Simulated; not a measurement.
The reference is SrTiO3 in the cubic perovskite structure (space group Pm-3m, No. 221; a = 3.936 Å). Axes: x, y, z lie along the cube axes.

One thing is altered: uniaxial stress, 0.5 GPa tension along x, with the cell and atoms free to relax against it.

Levels (PAW): PBE (420 eV, no spin-orbit coupling); r2SCAN (500 eV, no spin-orbit coupling).

The geometry is relaxed with PBE.

| Quantity | Result |
|---|---|
| PBE lowest conduction level above the VBM at special points | Γ 1.84 eV; X 1.99 eV; Z 1.99 eV; R 3.67 eV |
| PBE width of the top valence band | 1.01 eV |
| PBE pressure | -0.17 GPa |

With r2SCAN at the same geometry, the lowest conduction level above the VBM at special points becomes Γ 2.20 eV; X 2.35 eV; Z 2.35 eV; R 4.01 eV (PBE: Γ 1.84 eV; X 1.99 eV; Z 1.99 eV; R 3.67 eV); the width of the top valence band grows by 0.03 eV, from 1.01 eV to 1.04 eV; the pressure drops by 4.07 GPa (-0.17 GPa → -4.24 GPa).

Single points use the geometry relaxed with PBE. Their cutoffs differ, which shifts pressures a little. The levels and masses belong to the bands next to the band gap. Load acts through the strain it causes; cell and atoms are relaxed under it. Stability under load was not tested beyond the relaxation. All final runs are without spin polarisation. Many cubic perovskites are stable only at high temperature; tilts and polar distortions were not tested. k-point labels are those of the stretched, tetragonal cell with its long axis along x: Z is (½, 0, 0), X is (0, 0, ½) and R is (½, 0, ½), which is an M point of the cubic cell and not its zone corner.
